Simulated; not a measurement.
Start from Mg$_{2}$Si (space group Fm-3m, No. 225; a = 6.3644 Å). Axes: x, y, z lie along the cube axes.

(Cell as relaxed with PBE.)

Levels (PAW, earlier PAW set): PBE (420 eV, no SOC); r2SCAN (500 eV, no SOC).

Each level relaxes its own structure.

| base | PBE | r2SCAN |
|---|---|---|
| volume per atom | 21.48 Å³ | 21.23 Å³ |
| lattice parameter a | 6.364 Å | 6.340 Å |
| band gap | 0.22 eV | 0.45 eV |

Perturbation: tensile biaxial strain of 2.41 % in the plane normal to [001], as in epitaxy on a mismatched substrate; the out-of-plane cell vector and the atoms relax.

```json
[
 {"quantity": "band gap", "PBE": "zero", "r2SCAN": "?"},
 {"quantity": "shortest interatomic distance", "PBE": "2.792 Å", "r2SCAN": "?"},
 {"quantity": "pressure (mean of the normal stresses, compression positive)", "PBE": "-1.9 GPa", "r2SCAN": "?"},
 {"quantity": "energy relative to the base (free energy F)", "PBE": "+9.6 meV/atom", "r2SCAN": "?"}
]
```

**Question.** Predict the r2SCAN column.

**Answer.** 
- band gap, r2SCAN: 0.30 eV
- shortest interatomic distance, r2SCAN: 2.782 Å
- pressure (mean of the normal stresses, compression positive), r2SCAN: -2.1 GPa
- energy relative to the base (free energy F), r2SCAN: +10 meV/atom

They disagree on the band gap; PBE's shortest interatomic distance lies 0.010 Å above r2SCAN's (0.4 %); PBE's pressure lies 0.2 GPa above r2SCAN's; PBE's energy relative to the base lies 0.9 meV/atom below r2SCAN's. Neither level is exact; r2SCAN is the comparison here, not a measurement.

Whether these cells are dynamically stable was not tested. All final runs are without spin polarisation. Gaps under 0.05 eV, about the width of the smearing, are given as zero. A zero or small gap of Mg2Si can be the functional's error rather than a property of the material.
